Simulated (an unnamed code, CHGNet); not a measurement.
**Ladder of methods for the enthalpy of formation of L1₂ (Cu3Au-type) Al3Sc**

Reference value: -0.451 ± 0.02 eV/atom (measured, 298 K, copied from a table, unchecked, not corrected to a static lattice; as tabulated in Wang et al. (2021), doi:10.1038/s41598-021-94550-5).

```tsv
level (code)	value (eV/atom)	difference (eV/atom)
CHGNet 0.3.0 (CHGNet)	-0.468	-0.017
LDA (unnamed code)	-0.498	-0.047
PBE (unnamed code)	-0.454	-0.003
PBE-D4 (unnamed code)	-0.468	-0.017
rVV10 (unnamed code)	-0.451	0.000
r²SCAN (unnamed code)	-0.491	-0.040
PBE0 (unnamed code)	-0.527	-0.076
```

Nearest, and too close to rank with a margin of 0.050 eV/atom (twice that across the reference) picked here for doubts on the reference and the settings, and for temperature and zero-point motion: rVV10 (0.000 eV/atom), PBE (-0.003 eV/atom), CHGNet 0.3.0 (-0.017 eV/atom), PBE-D4 (-0.017 eV/atom), r²SCAN (-0.040 eV/atom), LDA (-0.047 eV/atom). PBE0 (-0.076 eV/atom) misses by most. Within 0.1 eV/atom: CHGNet 0.3.0, LDA, PBE, PBE-D4, rVV10, r²SCAN, PBE0. Of the first-principles levels, DFT without exact exchange (LDA, PBE, PBE-D4, rVV10, r²SCAN) would do here.

The reference has no zero-point or thermal correction, while the calculations are for a static lattice, so the differences are not the levels' errors alone.  CHGNet 0.3.0: its training energies hold corrections fitted to measured formation enthalpies, but only for compounds with anions such as oxides and halides, so none applies to Al3Sc, Al or Sc. Each level is taken at its own relaxed cell. The unnamed code's density-functional and Hartree–Fock values are scalar-relativistic unless marked +SOC, with PAW data made under PBE.

Machine-learned potentials (CHGNet 0.3.0) are trained on DFT data, which may include these solids.

Differences are worked out from the printed values.

The unnamed code is a quantum-chemistry and plane-wave program.
